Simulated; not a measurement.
In a bare Ta wire along [100], 9 atoms a period, spin-degenerate bands cross the Fermi level 10 times between Γ and the zone edge.

Calculation: PBE (plane waves to 420 eV, PAW). Mesh 1×1×20. No spin polarisation, so a magnetic state wasn't tested. It repeats along c; a and b span vacuum. An idealised model, cut from the bulk bcc lattice and then relaxed, which shortens its repeat along the axis to 2.97 Å. It keeps the symmetry and the number of atoms a period of its start, so it need not be a minimum against all distortions. Values not marked SOC lack spin–orbit coupling.

Task: What are the conductance and the two-terminal resistance of a perfect, endless piece?

Result: Each crossing on the half of the zone with k > 0 has a partner at −k, so it gives one mode in each direction. Counting spin there are 20 modes, each carrying e²/h = 38.74 μS. G = 20 × 38.74 = 774.8 μS and R = 1/G = 1.29 kΩ, whatever the length. Scattering by phonons, roughness and contacts can only raise R.
